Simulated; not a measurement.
Input and output of a self-consistent single point for GeO2 (P3_121, 9 atoms in the cell) (unnamed code).

Computed with PBE, PAW files (plane waves; the unnamed code).

```
GeO2
1.0
    4.95453     0.00000     0.00000
   -2.47727     4.29075     0.00000
    0.00000     0.00000     5.63791
Ge O
3 6
Direct
  0.55065   0.55065   0.00000
  0.44935   0.00000   0.33333
  0.00000   0.44935   0.66667
  0.30465   0.39560   0.75600
  0.60440   0.90905   0.08933
  0.09095   0.69535   0.42267
  0.39560   0.30465   0.24400
  0.90905   0.60440   0.91067
  0.69535   0.09095   0.57733
```

Reference input (self-consistent single point, DFT, HSE06, plane waves, PAW files made with PBE): basis.ecutwfc = 30.9 Ry; kpoints.mp_grid.grid = 4 4 3; hamiltonian.xc = hse06; hamiltonian.pseudopotentials = {kind: paw} (the program's default PAW files); scf.occupations.method = fermi_dirac; scf.occupations.width = 0.0007 Ry. This run's input differs from it in these lines:

Unnamed-code input:
```diff
@@ -20,3 +20,3 @@
 hamiltonian:
-  xc: hse06
+  xc: pbe
   pseudopotentials: { paw: { folder: ./paw }, kind: paw }
```

The program printed (abridged):

```
SCF iter   1: F=—  HF=-16291.212952 eV  |F-HF|=—  |Δ(HF+E_count)|=         —  Δρ=1.05e-1  dr2=8.58e0  ethr=3.10e-3  ⟨swp⟩=6.0  Hψ=1650  notcnv=0
all-band conjugate gradients solve this SCF's bands
preconditioner: auto → Resta (q_TF=auto, 2.540 Å⁻¹)
SCF iter   2: F=—  HF=-16289.051521 eV  |F-HF|=—  |Δ(HF+E_count)|=    2.16e0  Δρ=4.48e-2  dr2=1.07e0  ethr=3.10e-3  ⟨swp⟩=4.0  Hψ=964  notcnv=0  defer=25
   [... lines left out ...]
SCF iter   5: F=—  HF=-16288.831249 eV  |F-HF|=—  |Δ(HF+E_count)|=   9.05e-5  Δρ=1.63e-3  dr2=2.19e-3  ethr=9.88e-6  ⟨swp⟩=3.0  Hψ=846  notcnv=0  defer=25
SCF iter   6: F=—  HF=-16288.835111 eV  |F-HF|=—  |Δ(HF+E_count)|=   3.86e-3  Δρ=2.38e-4  dr2=5.26e-5  ethr=2.81e-6  ⟨swp⟩=2.9  Hψ=694  notcnv=0  defer=25
SCF iter   7: F=—  HF=-16288.835197 eV  |F-HF|=—  |Δ(HF+E_count)|=   8.60e-5  Δρ=4.10e-5  dr2=1.54e-6  ethr=6.74e-8  ⟨swp⟩=2.0  Hψ=839  notcnv=0  defer=25
SCF iter   8: F=-16288.835201 eV  HF=-16288.835200 eV  |F-HF|=1.39e-7  |Δ(HF+E_count)|=   3.40e-6  Δρ=7.67e-6  dr2=8.52e-8  ethr=1.28e-10  ⟨swp⟩=10.3  Hψ=2217  notcnv=0
SCF 1 converged in 8 iterations: F = -16288.835201 eV  dr2 = 8.52e-8
Free energy (F): -16288.835201 eV
Internal energy: -16288.835201 eV  (E = F + TS)
E sigma→0 (E₀):  -16288.835201 eV
Fermi energy:    5.776819 eV
--- Forces (eV/Å), atoms counted from 1 ---
  atom   1  Ge    -0.03725887    -0.06453425    -0.00000000
  atom   2  Ge     0.07451773    -0.00000000     0.00000000
  atom   3  Ge    -0.03725886     0.06453425     0.00000000
  atom   4  O      0.35381940    -0.41629531    -0.37492418
  atom   5  O      0.18361262     0.51456424    -0.37492418
  atom   6  O     -0.53743201    -0.09826893    -0.37492418
  atom   7  O     -0.53743200     0.09826899     0.37492418
  atom   8  O      0.35381945     0.41629527     0.37492418
  atom   9  O      0.18361256    -0.51456426     0.37492418
--- Stress (GPa, compression-positive) ---
        9.384593      -0.000000       0.000000
       -0.000000       9.384593      -0.000000
        0.000000      -0.000000      10.122260
  P = ⅓ Tr σ = 9.6305 GPa (96.305 kbar)
  The stress holds the Pulay correction. Without it, at fixed plane waves, as pw.x and ABINIT print it: P = 9.1447 GPa
```

The run converged in 8 iterations. Against the reference run the pressure goes from 2.62 to 9.63 GPa, the largest force goes from 0.043 to 0.663 eV/Å and the gap on the mesh goes from 5.602 to 3.706 eV.

The starting cell comes from a database of computed structures (which also holds hypothetical and non-ambient phases and stackings), without a prior relaxation at this level. Its lattice was rescaled by a random factor within 2.5 % of one. With a pressure of about 10 GPa the cell is away from its equilibrium volume at this level. The unnamed code's pressure includes its estimate of the finite-basis (Pulay) stress.
